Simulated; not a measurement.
N on the C site in lonsdaleite (hexagonal diamond, metastable C, P6_3/mmc) (start: the C site; 128-site cell, 2×2×2 Γ-centred sampling). The numbers are results of PBE, PAW (plane waves to 420 eV), not measurements. Total energies of the localised charge states, counted from that of charge +1, and their image corrections (point charge with alignment); the host's valence-band maximum lies at 13.482 eV on the cells' energy zero and its gap is 3.35 eV.

```csv
charge,moment (μB),E − E(first) (eV),correction (eV)
+1,not spin-polarised,0.000,0.380
0,1.0,16.233,0.002
```

Question: Derive the transition levels above the valence-band maximum and say which of them are thermodynamic.

Answer: A level is the Fermi energy at which two charges have equal formation energy: ε(q/q′) = [E(q′) + corr(q′) − E(q) − corr(q)] / (q − q′) − E_VBM.
ε(+1/0) = [(16.233 + 0.002) − (0.000 + 0.380)] / 1 − 13.482 = 2.37 eV
Thermodynamic levels at least 0.1 eV inside the gap: (+1/0) at 2.37 eV. They hold to tenths of an eV in this cell. Charges with a result: +2, +1, 0, −1, −2. Others weren't obtained, and one of them could lie lower, also by skipping a charge. At charge +2 the carrier sat in host band states, shallow at most. At charge −2 the carrier sat in host band states, shallow at most. Charge −1 has its level within 0.1 eV of a band edge or past it. Flagged in the runs: a doubtful potential alignment, a host whose relaxation on this sampling wasn't shown to rest.
